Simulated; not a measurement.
# CdSnN2 (Pna2₁, No. 33, 16 atoms in the cell; start mp-1245418): band gap by level of theory

No measured value is used here.

```csv
level (code),value (eV)
LDA,0.02
PBE+SOC,0.02 (indirect)
PBEsol+SOC,0.02 (indirect)
r²SCAN+SOC,0.13 (direct)
HSE06,0.81
```

Computed values are for a static lattice. Levels without +SOC have no spin–orbit coupling; where heavier elements are present it shifts gaps, mostly down, and can invert bands.  All gaps are read on the k mesh of the run alone and can be too large. The 0.02 eV of LDA, PBE+SOC and PBEsol+SOC is less than the smearing width (0.05 eV) and doesn't show a real gap: these levels make the crystal a semimetal or nearly so. HSE06: PBE has no clear gap here, and a hybrid on a coarse mesh can open a false one. Values are at the PBEsol cell. Cutoffs and k meshes differ between the levels. The program's density-functional and Hartree–Fock values are scalar-relativistic unless marked +SOC, with PAW data made under PBE.

A start named mp-… is a Materials Project structure, which need not be a measured phase.

The program is a code for electronic structure.
